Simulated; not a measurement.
Formation energy of the localised charge states of Ti on the Al site + N vacancy in wurtzite AlN (start: the Al site; N 1.91 Å away, along c; 96-site cell, 2×2×2 shifted sampling) against the Fermi level, Al-rich (Δμ(Al) = 0.00 eV, Δμ(N) = -2.74 eV, Δμ(Ti) = -1.58 eV, bounded by TiAl3 (I4/mmm); only phases computed here count, gases as isolated molecules at 0 K). These are PBE, PAW (plane waves to 420 eV) values and carry that method's errors.

Charges with a result: +2, +1, 0, −1. Others weren't obtained, and one of them could lie lower, also by skipping a charge.

Cell and caveats: 96-site cell; 2×2×2 shifted k-points; host gap 4.03 eV; charged states image-corrected; no Hubbard U; not converged in cell size; flagged in the runs: a host whose relaxation on this sampling wasn't shown to rest, a strain field that reaches the edge of the cell.

| E_F − E_VBM (eV) | q = +2 | q = +1 | q = 0 | q = −1 |
|---|---|---|---|---|
| 0.00 | 0.58 | 2.20 | 4.38 | 7.71 |
| 0.50 | 1.58 | 2.70 | 4.38 | 7.21 |
| 1.01 | 2.59 | 3.21 | 4.38 | 6.70 |
| 1.51 | 3.60 | 3.71 | 4.38 | 6.20 |
| 2.02 | 4.61 | 4.22 | 4.38 | 5.69 |
| 2.52 | 5.62 | 4.72 | 4.38 | 5.19 |
| 3.03 | 6.63 | 5.22 | 4.38 | 4.69 |
| 3.53 | 7.63 | 5.73 | 4.38 | 4.18 |
| 4.03 | 8.64 | 6.23 | 4.38 | 3.68 |

Crossings of the lowest lines: (+2/+1) at 1.62 eV; (+1/0) at 2.18 eV; (0/−1) at 3.33 eV.
